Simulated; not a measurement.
By PBEsol, the system below comes out a metal.

Given:

```yaml
crystal:
  lattice:
    - [2.72514, 0.00000, 0.00000]
    - [0.00000, 2.72514, 0.00000]
    - [1.36257, -1.36257, 1.92697]
  atoms:
    - { symbol: Ir, position: [0.00000, 0.00000, 0.00000] }
```

Space group of this cell: Fm-3m, fcc (Cu type). The cell is taken as given; by PBEsol its mean pressure is -6.8 GPa.

Calculation: PBEsol (plane waves, PAW).

Varied: the period of the mesh across the current. Costs are rough processor-time ratios of whole runs on one shared host; the tightest setting serves as the reference and is not exact either. The current runs along the normal of (001).

| setting | rough cost against the tightest | ballistic conductance per area (both spins) (× 10¹⁵ S/m²) |
|---|---|---|
| 10×10 | about 1/8 | 1.98 |
| 16×16 | about 1/6 | 2.18 |
| 24×24 | about 1/5 | 2.11 |
| 42×42 | about 1/2 | 2.01 |
| 74×74 | 1 | ? |

Estimate from the trend what the tightest setting gives. Which is the loosest setting from which on the ballistic conductance per area (both spins) stays within 0.20 × 10¹⁵ S/m² of that, and at what cost?

The tightest setting gives 2.04 × 10¹⁵ S/m². 10×10 suffices; its cost against the tightest setting's is about 1/8. Every setting of the series meets this tolerance; the loosest misses by 0.055 × 10¹⁵ S/m².
